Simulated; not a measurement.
zinc blende MgTe, (001) cell, strained to HgTe (MgTe held in this type, which need not be the stable form; held in plane at the lattice of HgTe): strain +2.21 and +2.21 % in plane, -3.03 % along the normal after relaxing.

```xyz
4
Lattice="4.7048 0.0000 0.0000 0.0000 4.7048 0.0000 0.0000 0.0000 6.3127" Properties=species:S:1:pos:R:3 pbc="T T T"
Mg     0.0000     0.0000     0.0000
Te     2.3524     0.0000     1.5782
Mg     2.3524     2.3524     3.1564
Te     0.0000     2.3524     4.7345
```

Methods: PBE (plane waves to 420 eV, PAW); PBE with spin-orbit coupling (plane waves to 420 eV, PAW); HSE06 (plane waves to 420 eV, PAW). Geometries and values that name no level are of the first. Values not marked SOC have no spin–orbit coupling. Its k-point mesh 7×7×5, Fermi–Dirac width 0.01 eV. HSE06 ran on meshes of its own (4×4×3); its edges and gaps are taken over the mesh and over extra points off it, mostly where PBE has its edges.

All levels ran on one geometry.

```
level     mesh  gap (eV)  valence edge over the mean potential (eV)  conduction edge (eV)
-------  -----  --------  -----------------------------------------  --------------------
PBE      7×7×5      2.17                                      -0.40                  1.77
HSE06    4×4×3       ___                                        ___                   ___
PBE+SOC  7×7×5      1.95                                      -0.18                  1.77
```

Q: Complete the blanks.

A: 
- HSE06, gap (eV): 3.00
- HSE06, valence edge over the mean potential (eV): -0.93
- HSE06, conduction edge (eV): 2.08
